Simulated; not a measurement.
By hand: formation energy of HfO2 (Pbca) from the elements

This concerns the formation energy of HfO2 (Pbca) from the elements. Reaction: Hf (hcp) + O2 (gas) → HfO2 (Pbca). A negative value means that the right-hand side lies lower. The value is per atom of the solid.

HfO2 (Pbca), 24 atoms in the cell; this is a cell whose start was taken from, or built on, an entry of a structure database, and that this text hasn't matched to a measured one. Conventional cell: a = 5.1058 Å, b = 10.0948 Å, c = 5.2691 Å, α = β = γ = 90.00°.

The program with PAW potentials; structures come from PBE relaxations, nuclei static, no net charge. The program runs with its PAW set soft_1. Other levels take these structures, unless marked own geometry. The lattices are those relaxed with PBE, so at other levels the solids can be strained, which adds to the spread. Larger cells are relaxed from a start prepared with the learned potential CHGNet, on a coarser mesh till forces fall under 0.03 eV/Å, which some starts already meet. A dispersion term (D3(BJ), or D4 for r2SCAN) was computed beside these levels and is taken off wherever the name lacks it. Space groups of crystals are read within 0.01 Å. Spin-orbit coupling is left out.

Total energies of the cells in eV, at zero smearing width. They compare only within one column; the weights balance every element.

| cell | atoms | weight | r2SCAN | r2SCAN (own geometry) |
|---|---|---|---|---|
| HfO2 (Pbca) | 24 | +1 | -135016.78697 | -135016.90182 |
| Hf (hcp) | 2 | −4 | -31467.58082 | -31467.58224 |
| O2 (gas) | 2 | −8 | -1131.97288 | -1131.97928 |

r2SCAN: (-135016.78697) − 4 × (-31467.58082) − 8 × (-1131.97288) = -90.681 eV; dividing by 24 atoms gives -3.78 eV/atom.

r2SCAN (own geometry): (-135016.90182) − 4 × (-31467.58224) − 8 × (-1131.97928) = -90.739 eV; dividing by 24 atoms gives -3.78 eV/atom.

What follows from the r2SCAN value: A formula unit of HfO2 has 3 atoms, so it forms with -3.7784 × 3 = -11.335 eV, or -1093.7 kJ/mol at 96.485 kJ/mol per eV.
